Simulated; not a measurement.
# HfO2: response to strain

Consider HfO2 in the fluorite structure (space group Fm-3m, No. 225; a = 5.098 Å). Axes: x, y, z lie along the cube axes.

Strains are applied to the cell and any free atomic positions relax; under biaxial strain the out-of-plane vector relaxes too.

All numbers come from PBE (PAW, without spin-orbit coupling), earlier PAW set.

Candidates:
(a) biaxial strain −0.55 %, plane normal [001], relaxed out of plane
(b) isotropic strain +5.35 %
(c) tensor shear ε_xz = −0.71 %
(d) biaxial strain +1.57 %, plane normal [001], relaxed out of plane
(e) uniaxial strain ε_zz = +4.03 %

Notes on the quantities. energy relative to the base: free energy F.

Question: Order them by energy relative to the base, lowest first.

Answer: (c) tensor shear ε_xz = −0.71 % (+0.5 meV/atom), (a) biaxial strain −0.55 %, plane normal [001], relaxed out of plane (+1.3 meV/atom), (d) biaxial strain +1.57 %, plane normal [001], relaxed out of plane (+10 meV/atom), (e) uniaxial strain ε_zz = +4.03 % (+29 meV/atom), (b) isotropic strain +5.35 % (+185 meV/atom)

Whether these cells are dynamically stable was not tested. This is not the structure that HfO2 has at room temperature and ambient pressure.
